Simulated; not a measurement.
**The (21-32) surface of hcp Mg in its 1x1 cell, outermost plane spacing 0.65 Å in the ideal cut**

Computed with PBE (plane waves to 420 eV, PAW).

Model: 22-atom slab, 10.4 Å thick at the start (thin: gaps and levels are the slab's own), 7x5x1 mesh, Fermi-Dirac 0.1 eV, dipole correction, all atoms relaxed; held to the start's symmetry, so lower structures may exist; no spin, no spin-orbit, no U.

```json
{
 "surface energy (mean of both faces)": "0.73 J/m²",
 "surface_energy_before_relaxation": "0.74 J/m²",
 "work_function_of_the_top_face": "3.61 eV",
 "energy_released_by_relaxation": "0.083 eV",
 "cost": "around 14 core-minutes (rough)"
}
```
